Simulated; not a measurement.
Start from BaHfO3 in the cubic perovskite structure (space group Pm-3m, No. 221; a = 4.158 Å). Axes: x, y, z lie along the cube axes.

The values are results of PBEsol, without spin-orbit coupling, not measurements.

Before the change:

* **Smallest direct gap**: 3.67 eV

One thing is altered: tensile biaxial strain of 1.50 % in the plane normal to [111], as in epitaxy on a mismatched substrate; the out-of-plane cell vector and the atoms relax.

Problem. How does this affect the out-of-plane strain, smallest direct gap and electron mass?

Solution. The out-of-plane strain amounts to -1.06 %; the smallest direct gap shrinks by 0.22 eV to 3.45 eV; the electron mass comes out as 0.50 mₑ out of plane, 0.44 mₑ in plane (at Γ).

With Hf present, leaving out spin-orbit coupling can change the band edges. Masses are band curvatures over ±0.01 Å⁻¹ around the edge. No phonon test of stability was made.
